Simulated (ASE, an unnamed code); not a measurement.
NiAl (CsCl type), cell Al27Ni27, started from the crystal [in the CHGNet run: it stayed crystalline; mean temperature 307 K (target 300 K); density 5.83 g/cm³], 300 K. 6 frames were taken from MD with the machine-learned potential CHGNet 0.3.0 in ASE and computed both with PBE in the unnamed code and with the machine-learned potential CHGNet 0.3.0.

| Quantity | Value |
|---|---|
| plane-wave cutoff | 420 eV |
| k-points | one point, (1/4, 1/4, 1/4) |
| Fermi-Dirac width | 0.086 eV |
| spin | not polarised; no spin-orbit coupling |

The cell was prepared with CHGNet: settle: 800 steps of 2.0 fs, 300 K, Langevin with a Berendsen-type barostat every 10 steps; hold: 300 steps, 300 K, NVT (Langevin) at the mean cell. The single k-point off the zone centre breaks the cell's symmetry and adds a spurious shear stress. A crystal that survives a few picoseconds in a small periodic cell needn't be the stable phase at this temperature. Local magnetic moments are left out. On the run's last frame a denser k-mesh moved the forces by 0.027 eV/Å rms, the static pressure by -0.19 GPa and the free energy by 4 meV/atom, which is about how far such values are converged.

Problem. How well does the machine-learned potential reproduce the DFT forces, energies and pressure here?

Solution. 
```yaml
rms force component in DFT: 0.53 eV/Å
rms force difference, CHGNet less DFT: 0.168 eV/Å
relative_force_difference: 31 %
slope of CHGNet against DFT forces: 0.70
rms_difference_of_relative_energies: 1.6 meV/atom
spread of DFT energies over the frames: 4.9 meV/atom
static pressure, CHGNet less DFT: -1.88 GPa
force_difference_by_element: Al 0.205, Ni 0.119 eV/Å
```
Forces are off by 31 % of their rms size. The potential was trained on another code's PBE and PBE+U relaxation paths of database crystals (MPtrj), so part of the difference is that of settings: a denser k-mesh moves the DFT forces of one frame by 0.027 eV/Å rms and its pressure by -0.19 GPa.
